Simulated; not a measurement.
**TiSi2 under a change: x(S) = 0.5, 12 atoms, P1**

Base system: TiSi$_{2}$ (space group Cmcm, No. 63; a = 3.5149 Å, b = 13.3480 Å, c = 3.5571 Å).

The other end (x = 1) is TiS₂ (space group Cmcm, No. 63; a hypothetical phase, not in the database extracts checked): 14.48 Å³/atom, gap zero; this end may not be an ambient phase.

Modification: S replaces 50.0 % of the Si, ordered in a cell of 12 atoms (starting symmetry P1) and fully relaxed.

Level of theory: plane-wave PAW DFT at the PBEsol level (unnamed code 420 eV), scalar-relativistic without spin-orbit coupling. Settings: 10×10×6 k-points, 0.05 eV Fermi–Dirac smearing, for the changed cell.

The volume per atom goes up by 0.55 Å³ to 14.46 Å³ and the density stays 4.14 g/cm³. The band gap remains zero and the mixing energy comes out as -0.13 eV/atom (to 0.01 eV only: unlike meshes or grids) (against an end that may be hypothetical). The deviation of the volume from the linear (Vegard-type) interpolation amounts to +1.9 %.

Cost of the whole job for the changed cell (relaxation, final SCF and bands): roughly 17 core-minutes.

Each cell is one ordered arrangement of few atoms, which overstates ordering effects compared with a random alloy. No phonon test of stability was made. The final runs are not spin-polarised. TiS2 changed shape or symmetry markedly on relaxing and may have left the parent's structure type. TiS2 has a high density of states at the Fermi level and may be magnetic at this level. Under x(S) = 0.5, 12 atoms, P1 the cell changed shape so far that it is another structure. A zero or small gap of TiSiS can be the functional's error rather than a property of the material.
